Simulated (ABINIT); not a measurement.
ABINIT run on K (Im-3m, 1 atom in the cell): self-consistent single point.

Level of theory: PBE, PAW (JTH v2.0 PBE PAW) (plane waves; ABINIT).

The change in words: lattice scaled by 0.98; tsmear: 0.1 eV → 0.05 eV. Reference geometry:
```
K
1.0
   -2.65320     2.65320     2.65320
    2.65320    -2.65320     2.65320
    2.65320     2.65320    -2.65320
K
1
Cartesian
  0.00000   0.00000   0.00000
```

Reference input (self-consistent single point, DFT, PBE, plane waves, PAW (JTH v2.0 PBE PAW)): pseudos = [K.GGA_PBE-JTH.xml]; ecut = 21 Ha; pawecutdg = 42 Ha; occopt = 3; tsmear = 0.1 eV; ngkpt = 5 5 5; nshiftk = 1; shiftk = 0 0 0; potentials = JTH v2.0 PBE PAW; nband = 10; kptopt = 1; nstep = 100. This run's input differs from it in these lines:

```diff
@@ -3,3 +3,3 @@
 pseudos "K.GGA_PBE-JTH.xml"
-acell 4.5954772026 4.5954772026 4.5954772026 Angstrom
+acell 4.5035676586 4.5035676586 4.5035676586 Angstrom
 rprim
@@ -16,3 +16,3 @@
 occopt 3
-tsmear 0.1 eV
+tsmear 0.05 eV
 nband 10
```

The program printed (abridged):

```
--- !BeginCycle
solver: {iscf: 17, nstep: 100, nline: 4, wfoptalg: 10, }
tolerances: {tolvrs: 1.00E-11, }
...

     iter   Etot(hartree)      deltaE(h)  residm     nres2
 ETOT  1  -28.473809676505    -2.847E+01 8.969E-02 8.873E-01
 ETOT  2  -28.520706422908    -4.690E-02 5.719E-03 6.207E-01
 ETOT  3  -28.519946944467     7.595E-04 3.145E-03 1.894E-01
 ETOT  4  -28.519714544840     2.324E-04 1.086E-03 1.333E-02
 ETOT  5  -28.519721738687    -7.194E-06 1.268E-04 7.061E-03
   [... 7 lines left out ...]
 ETOT 13  -28.519714152586     1.265E-11 9.513E-10 9.825E-09
 ETOT 14  -28.519714152580     5.610E-12 1.470E-09 6.386E-10
 ETOT 15  -28.519714152580     2.132E-13 1.585E-10 7.109E-11
 ETOT 16  -28.519714152580     5.684E-13 2.583E-10 3.942E-12
 At SCF step   16       nres2   =  3.94E-12 < tolvrs=  1.00E-11 =>converged.

 Cartesian components of stress tensor (hartree/bohr^3)
  sigma(1 1)= -5.86966613E-06  sigma(3 2)=  0.00000000E+00
  sigma(2 2)= -5.86966613E-06  sigma(3 1)=  0.00000000E+00
  sigma(3 3)= -5.86966613E-06  sigma(2 1)=  0.00000000E+00

 ----iterations are completed or convergence reached----

 reduced coordinates (array xred) for    1 atoms
       0.000000000000      0.000000000000      0.000000000000
 cartesian forces (eV/Angstrom) at end:
    1     -0.00000000000000    -0.00000000000000    -0.00000000000000
 frms,max,avg= 0.0000000E+00 0.0000000E+00   0.000E+00  0.000E+00  0.000E+00 e/A
 length scales=  8.510509495675  8.510509495675  8.510509495675 bohr
              =  4.503567658600  4.503567658600  4.503567658600 angstroms
   [... lines left out ...]
 Fermi (or HOMO) energy (hartree) =   0.04686   Average Vxc (hartree)=  -0.21128
   [... lines left out ...]
'-kT*entropy'       : -4.40064345301370E-04
total_energy        : -2.85197134899610E+01
total_energy_eV     : -7.76060871352550E+02
...

-Cartesian components of stress tensor (GPa)         [Pressure=  1.7269E-01 GPa]
- sigma(1 1)= -1.72691511E-01  sigma(3 2)=  0.00000000E+00
- sigma(2 2)= -1.72691511E-01  sigma(3 1)=  0.00000000E+00
- sigma(3 3)= -1.72691511E-01  sigma(2 1)=  0.00000000E+00

 Calculation completed.
```

The self-consistency cycle converged in 16 iterations. That says nothing of the k-mesh: 5 × 5 × 5 points are coarse for a metal at 0.05 eV smearing, so the energy, entropy term, Fermi level and pressure aren't converged values for K.

The starting cell has typed, rounded lattice constants, without a prior relaxation at this level. Its lattice was rescaled by up to half a per cent. For this run, on top of that: lattice scaled by 0.98.

These are the values that this program gave, and no reference: the one-centre exchange-correlation terms come from a truncated expansion.
